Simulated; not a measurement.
BN, pressure series

Start from BN in the zinc blende structure (space group F-43m, No. 216; a = 3.624 Å).

Cell and atoms are relaxed at each pressure.

Computed with an electronic-structure code, PBE, PAW, cutoff 420 eV, scalar-relativistic without spin-orbit coupling, earlier PAW set.

```json
[
 {"case": "base", "electron mass": "0.91 mₑ along k, 0.30 mₑ across (at X)", "width of the top valence band": "6.45 eV", "lattice parameter a": "3.624 Å", "smallest direct gap": "8.79 eV"},
 {"case": "pressure −2 GPa", "electron mass": "0.92 mₑ along k, 0.30 mₑ across (at X)", "width of the top valence band": "6.41 eV", "lattice parameter a": "3.631 Å", "smallest direct gap": "8.76 eV"},
 {"case": "pressure −1 GPa", "electron mass": "0.92 mₑ along k, 0.30 mₑ across (at X)", "width of the top valence band": "6.43 eV", "lattice parameter a": "3.627 Å", "smallest direct gap": "[?]"},
 {"case": "pressure 0.3 GPa", "electron mass": "0.91 mₑ along k, 0.30 mₑ across (at X)", "width of the top valence band": "6.46 eV", "lattice parameter a": "3.623 Å", "smallest direct gap": "8.79 eV"},
 {"case": "pressure 0.7 GPa", "electron mass": "0.91 mₑ along k, 0.30 mₑ across (at X)", "width of the top valence band": "6.46 eV", "lattice parameter a": "3.622 Å", "smallest direct gap": "8.80 eV"},
 {"case": "pressure 1.5 GPa", "electron mass": "0.91 mₑ along k, 0.30 mₑ across (at X)", "width of the top valence band": "[?]", "lattice parameter a": "3.619 Å", "smallest direct gap": "8.81 eV"},
 {"case": "pressure 3 GPa", "electron mass": "0.91 mₑ along k, 0.30 mₑ across (at X)", "width of the top valence band": "6.51 eV", "lattice parameter a": "3.614 Å", "smallest direct gap": "[?]"},
 {"case": "pressure 5 GPa", "electron mass": "0.91 mₑ along k, 0.30 mₑ across (at X)", "width of the top valence band": "6.54 eV", "lattice parameter a": "3.608 Å", "smallest direct gap": "8.85 eV"},
 {"case": "pressure 7.5 GPa", "electron mass": "0.91 mₑ along k, 0.30 mₑ across (at X)", "width of the top valence band": "6.59 eV", "lattice parameter a": "3.601 Å", "smallest direct gap": "8.88 eV"},
 {"case": "pressure 10 GPa", "electron mass": "0.90 mₑ along k, 0.30 mₑ across (at X)", "width of the top valence band": "6.63 eV", "lattice parameter a": "3.593 Å", "smallest direct gap": "8.91 eV"}
]
```

### Question
What belongs in the blanks?

### Answer

- pressure −1 GPa, smallest direct gap: 8.78 eV
- pressure 1.5 GPa, width of the top valence band: 6.48 eV
- pressure 3 GPa, smallest direct gap: 8.83 eV

Load acts through the strain it causes; cell and atoms are relaxed under it. Effective masses come from finite differences of ±0.01 Å⁻¹. Along k means along the line from Γ to the band edge. No phonon test of stability was made. Competing high-pressure phases were not computed.
